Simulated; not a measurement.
## KI, response to strain

Take KI in the rock salt structure (space group Fm-3m, No. 225; a = 7.1824 Å) as the base. Axes: x, y, z lie along the cube axes.

Strains are applied to the cell and any free atomic positions relax; under biaxial strain the out-of-plane vector relaxes too.

The values are results of PBE, spin-orbit coupling left out, not measurements.

Candidates:
(a) biaxial strain −2.50 %, plane normal [001], relaxed out of plane
(b) biaxial strain +2.50 %, plane normal [001], relaxed out of plane
(c) biaxial strain +2.00 %, plane normal [001], relaxed out of plane
(d) biaxial strain +3.00 %, plane normal [001], relaxed out of plane
(e) biaxial strain −1.00 %, plane normal [001], relaxed out of plane

Notes on the quantities. energy relative to the base: free energy F.

Question: Order them by energy relative to the base, highest first.

Answer: (d) biaxial strain +3.00 %, plane normal [001], relaxed out of plane (+6.1 meV/atom), (a) biaxial strain −2.50 %, plane normal [001], relaxed out of plane (+5.4 meV/atom), (b) biaxial strain +2.50 %, plane normal [001], relaxed out of plane (+4.3 meV/atom), (c) biaxial strain +2.00 %, plane normal [001], relaxed out of plane (+2.8 meV/atom), (e) biaxial strain −1.00 %, plane normal [001], relaxed out of plane (+0.8 meV/atom)

Stability against distortions was not tested.
